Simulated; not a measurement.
## Migration barriers: Zn vacancy in ZnAu (Pm-3m), neutral cell

Consider Zn vacancy in ZnAu (Pm-3m), neutral cell. These are PBE, PAW (plane waves to 420 eV) values and carry that method's errors.

Cell of 36 host sites held at the relaxed PBE lattice; a 2×2×3 k-point mesh shifted by half a step; Fermi-Dirac width 0.10 eV, spin-restricted; finite-size errors left in. Energies are static. Spin-orbit coupling is left out. Forms of the defect that were not tried may lie lower.

Barriers: single points on a 3×3×5 k-point mesh shifted by half a step at the bands' geometries (they differ from the bands' own by up to 0.07 eV, and are uncertain by about as much).

```json
[
 {"Route": "one Au neighbour of the other sublattice jumps into the vacancy and becomes an antisite", "Start site over the lowest site run (eV)": "0.00", "Hop (Å)": "2.28", "Forward barrier (eV)": "0.17", "Backward barrier (eV)": "0.14", "Neighbours at the start": "Au at 3.10, 2 Au at 3.12, Au at 3.21, Au at 3.22, Au at 3.28; 2 Zn at 2.72, Zn at 2.74, 2 Zn at 2.76, Zn at 2.78, Zn at 2.79 Å", "Neighbours at the saddle": "2 Au at 2.81, Au at 2.82, 2 Au at 3.40; 3 Zn at 2.62, 2 Zn at 3.24, Zn at 3.26 Å", "Saddle order": "not checked, on a symmetry element", "Forward, on the band's own sampling (eV)": "0.24"},
 {"Route": "one Zn atom jumps into the vacancy from a nearby Zn site", "Start site over the lowest site run (eV)": "0.00", "Hop (Å)": "3.14", "Forward barrier (eV)": "0.43", "Backward barrier (eV)": "0.43", "Neighbours at the start": "4 Au at 2.72, 4 Au at 2.77; 4 Zn at 3.19, Zn at 3.24 Å", "Neighbours at the saddle": "4 Au at 2.53 Å", "Saddle order": "not checked, on a symmetry element", "Forward, on the band's own sampling (eV)": "0.45"}
]
```

Paths come from nudged elastic bands with a climbing image. Of the routes that converged and passed our checks, the lowest saddle point lies 0.17 eV above the lowest of the sites run (one Au neighbour of the other sublattice jumps into the vacancy and becomes an antisite); other sites, such as split forms, and other routes may lie lower. A band can be held on a symmetry element, so unchecked saddle points there may be too high.

The whole set of runs took roughly 4 core-hours.
